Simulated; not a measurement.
# By hand: energy of one form of Ru over another

We look at the energy of one form of Ru over another. The value is E(A) − E(B), in meV per atom.

A: Ru (diamond, Fd-3m), 2 atoms in the cell; this is a structure built by hand that this text hasn't matched to a measured one; spin state with PBE: no moments.
```yaml
crystal:
  lattice:
    - [0.00000, 2.72789, 2.72789]
    - [2.72789, 0.00000, 2.72789]
    - [2.72789, 2.72789, 0.00000]
  atoms:
    - { symbol: Ru, position: [0.75000, 0.75000, 0.75000] }
    - { symbol: Ru, position: [0.50000, 0.50000, 0.50000] }
```

B: Ru (hcp, P6₃/mmc), 2 atoms in the cell; spin state with PBE: run without spin. Conventional cell: a = b = 2.722 Å, c = 4.294 Å, α = β = 90.00°, γ = 120.00°.

Method: PAW, neutral cells at 0 K with nuclei at rest, on structures from PBE. The program runs with its default PAW set. Other levels take these structures. The lattices are those relaxed with PBE, so at other levels the solids can be strained, which adds to the spread. A dispersion term (D3(BJ), or D4 for r2SCAN) was computed beside these levels and is taken off wherever the name lacks it. No phonons were computed, so the higher form may be unstable once its symmetry is let go.

Total energies of the cells in eV, at zero smearing width. They compare only within one column; the weights balance every element.

```
cell             atoms  weight        r2SCAN          RPBE
---------------  -----  ------  ------------  ------------
A: Ru (diamond)      2      +1  -11779.07327  -11769.73406
B: Ru (hcp)          2      −1  -11781.39877  -11771.95313
```

r2SCAN: (-11779.07327) − (-11781.39877) = 2.326 eV; dividing by 2 atoms gives 1163 meV/atom.

RPBE: (-11769.73406) − (-11771.95313) = 2.219 eV; dividing by 2 atoms gives 1110 meV/atom.

What follows from the r2SCAN value: Against the thermal energy at 300 K, k_BT = 25.9 meV, the difference of 1162.8 meV per atom is 45 k_BT. To turn the order at 1000 K, where k_BT = 86.2 meV, the higher one would need 13 k_B per atom more entropy.
